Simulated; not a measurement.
For CdTe (zinc blende, F-43m) at 375 K, the quasi-harmonic free energy with LDA density-functional theory (plane waves, PAW) gives a volume expansion coefficient α_V = 16.50 × 10⁻⁶ K⁻¹, an isothermal bulk modulus B_T = 41.9 GPa, a molar volume V_m = 39.874 cm³/mol and C_V = 49.08 J/(mol K). Dynamical quadrupoles are not included, which affects long acoustic waves in this non-centrosymmetric crystal.

Work out the Grüneisen parameter, C_P and the adiabatic bulk modulus.

γ = α_V B_T V_m / C_V = 0.56. C_P − C_V = α_V² B_T V_m T = 0.17 J/(mol K), so C_P = 49.25 J/(mol K). B_S = B_T C_P/C_V = B_T (1 + α_V γ T) = 42.1 GPa.

The program is a first-principles code.
